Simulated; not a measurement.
Consider the following.

```
CELL_PARAMETERS angstrom
      3.04754     0.00000     0.00000
     -1.52377     2.62612     0.00000
      0.00000     0.00000     3.22383
ATOMIC_POSITIONS crystal
  Ti 0.00000 0.00000 0.00000
  B  0.66676 0.33351 0.50000
  B  0.33324 0.66649 0.50000
```

No spin polarisation.

Computed with PBE (PAW; 420 eV plane waves; no SOC). Γ-centred 22×22×18 mesh, Fermi–Dirac width 0.1 eV.

Problem. Predict the pressure (mean of the normal stresses, compression positive).

Solution. -1.3 GPa.

Problem. What band gap does the calculation give?

Solution. Zero.

The cells carry an imposed strain or load. Stability against distortions was not tested. All final runs are without spin polarisation. The cell was made from TiB2 (space group P6/mmm, No. 191) by this change: uniaxial strain ε_xx = +0.50 %.
